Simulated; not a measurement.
Take KF in the NiAs type structure (space group P6_3/mmc, No. 194; a = 3.7393 Å, c = 6.5977 Å; a hypothetical phase, not in the database extracts checked) as the base. Axes: x lies along a and z along c of the hexagonal cell.

Calculations: plane-wave PAW DFT at the PBE level (unnamed code 420 eV), scalar-relativistic without spin-orbit coupling.

Base values:

| Item | Value |
|---|---|
| Band gap | 5.90 eV |

One thing is altered: the symmetric strain tensor [0.0000 -0.0104 0.0078; -0.0104 0.0078 -0.0005; 0.0078 -0.0005 -0.0062]; the atoms relax in the strained cell.

Problem. What is the electron mass in the strained crystal?

Solution. The electron mass amounts to 0.55 mₑ along x, 0.55 mₑ along y, 0.57 mₑ along z (at Γ).

Problem. Estimate the effect on the band gap.

Solution. The band gap hardly moves (5.89 eV, against 5.90 eV in the base).

Masses are band curvatures over ±0.01 Å⁻¹ around the edge. No phonon test of stability was made.
